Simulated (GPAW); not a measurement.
Predicting one run from its neighbours: the energy against the cutoff, ZnS (P3m1, 4 atoms in the cell)

```xyz
4
Lattice="1.9004 -3.2917 0.0000 1.9004 3.2917 0.0000 0.0000 0.0000 6.2287" Properties=species:S:1:pos:R:3 pbc="T T T"
Zn     1.9004    -1.0972     3.1643
Zn     1.9004     1.0972     0.0000
S      1.9004    -1.0972     5.4501
S      1.9004     1.0972     2.3358
```

Level of theory: PBEsol, GPAW PAW datasets PBEsol (made by gpaw-setup) (plane waves; GPAW).

Base settings: mode = pw; ecut = 800 eV; xc = PBEsol; kpts = 3 3 2; mesh shift (steps) = 0 0 0; occupations.name = fermi-dirac; occupations.width = 0.02 eV; nbands = -8; convergence.forces = 0.001 eV/Å; convergence.bands = -6.

The last step of the ladder, which sets the zero, is ecut = 1920 eV.

The starting cell has typed, rounded lattice constants, without a prior relaxation at this level. Its lattice was rescaled by up to half a per cent. One atom was moved a little off its site on purpose.

An empirical form for the window shown: the miss falls exponentially with the largest wave vector, which goes as √cutoff: ln(ΔF) = a + b·√cutoff.

| ecut | √cutoff (√eV) | F less the last step's (meV/atom) | ln of it |
|---|---|---|---|
| 320 eV | 17.889 | 99.80 | 4.603 |
| 360 eV | 18.974 | ? | ? |
| 400 eV | 20.000 | 29.04 | 3.369 |
| 440 eV | 20.976 | 15.44 | 2.737 |
| 480 eV | 21.909 | 8.70 | 2.163 |

Fit the line to the 4 rows given and predict the withheld one.

Means: x̄ = 20.194, ȳ = 3.2180. Σ(x − x̄)(y − ȳ) = -5.407 and Σ(x − x̄)² = 8.903, so b = -0.6073 and a = ȳ − b·x̄ = 15.482; ΔF halves for each 1.14 in √cutoff. The largest residual of the fitted rows is 0.033. At x = 18.974 the line gives 3.959, that is 52.4 meV/atom. The run gave 55.76 meV/atom, a miss of 3.36 meV/atom (6 %). The table is a window of a longer ladder. The rows were chosen because the form fits them, the withheld one included, so this shows the method and is no test of the form.

Left out of this page: 10 runs of the series outside the window shown, repeating another row's setting, or not comparable.
